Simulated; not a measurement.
Start of a relaxation of a free linear chain of In atoms:

```xyz
2
Lattice="11.0000 0.0000 0.0000 0.0000 11.0000 0.0000 0.0000 0.0000 6.0000" Properties=species:S:1:pos:R:3 pbc="T T T"
In     5.5000     5.5000     0.0000
In     5.5000     5.5000     3.0000
```

Calculation: PBE (plane waves to 420 eV, PAW). Mesh 1×1×50. No spin polarisation, so a magnetic state wasn't tested. Isolated but for its images some 11 Å away. A hypothetical model. Values not marked SOC lack spin–orbit coupling. Fermi–Dirac width 0.02 eV. The period is free, but symmetry keeps the atoms on a straight line and evenly spaced, so zigzag and dimerised chains weren't tested.

### Question
What does it relax into, and how much energy is released?

### Answer
The free energy falls by 0.016 eV a period.

```xyz
2
Lattice="11.0000 0.0000 0.0000 0.0000 11.0000 0.0000 0.0000 0.0000 5.7950" Properties=species:S:1:pos:R:3 pbc="T T T"
In     5.5000     5.5000     0.0000
In     5.5000     5.5000     2.8975
```
